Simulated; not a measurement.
ZrSi2, response to strain and stress

The parent structure is ZrSi2 (space group Cmcm, No. 63; a = 3.704 Å, b = 14.792 Å, c = 3.679 Å). Axes: x, y, z lie along a, b, c of the conventional cell.

Strains are applied to the cell and any free atomic positions relax; under biaxial strain the out-of-plane vector relaxes too; under stress the whole cell relaxes.

Computed with Kohn–Sham DFT with the PBE functional, run with PAW and 420 eV plane waves, scalar-relativistic without spin-orbit coupling.

Candidates:
(a) uniaxial stress, 8 GPa compression along z
(b) strain tensor (xx, yy, zz, yz, xz, xy) = (−0.58, −1.09, +1.73, +0.48, −1.32, +0.80) %
(c) biaxial strain −2.90 %, plane normal [001], relaxed out of plane

Notes on the quantities. energy relative to the base: free energy F.

Order them by energy relative to the base, highest first.

(c) biaxial strain −2.90 %, plane normal [001], relaxed out of plane (+23 meV/atom), (a) uniaxial stress, 8 GPa compression along z (+14 meV/atom), (b) strain tensor (xx, yy, zz, yz, xz, xy) = (−0.58, −1.09, +1.73, +0.48, −1.32, +0.80) % (+10 meV/atom)

Without a gap, meshes like the base's 13×13×13 leave anisotropic stresses uncertain by several tenths of a GPa, and small strain energies with them. Beyond what the load breaks, stability against distortions was not tested. All final runs are without spin polarisation.
